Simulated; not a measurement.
# Effect of biaxial strain +3.91 %, plane normal [001], relaxed out of plane on PbI2

Start from PbI2 in the CdI2 type structure (space group P-3m1, No. 164; a = 4.5599 Å, c = 7.0539 Å). Axes: x lies along a and z along c of the hexagonal cell.

Perturbation: tensile biaxial strain of 3.91 % in the plane normal to [001], as in epitaxy on a mismatched substrate; the out-of-plane cell vector and the atoms relax.

Calculations: r2SCAN+rVV10, no spin-orbit coupling. Γ-centred 8×8×5 mesh, Fermi–Dirac width 0.05 eV.

```tsv
quantity	base	changed	shift
space group	P-3m1 (No. 164)	P-3m1 (No. 164)	–
shortest interatomic distance	3.236 Å	3.263 Å	+0.027 Å
band gap	2.58 eV	2.39 eV	-0.19 eV
gap character	direct at A	indirect, H → A	–
smallest direct gap	2.58 eV	2.52 eV	-0.06 eV
width of the top valence band	0.92 eV	0.70 eV	-0.22 eV
electron mass	1.3 mₑ along k, 0.24 mₑ across (at A)	1.7 mₑ along k, 0.26 mₑ across (at A)	–
hole mass	0.61 mₑ along k, 1.0 mₑ across (at A)	0.60 mₑ out of plane, 0.66 mₑ in plane (at H)	–
out-of-plane strain	–	-3.89 %	–
ratio −ε⊥/ε∥	–	1.00	–
mean in-plane stress (compression positive)	–	-1.0 GPa	–
```

With I and Pb present, leaving out spin-orbit coupling can change the band edges. Masses are band curvatures over ±0.01 Å⁻¹ around the edge. Along k means along the line from Γ to the band edge. Whether these cells are dynamically stable was not tested.
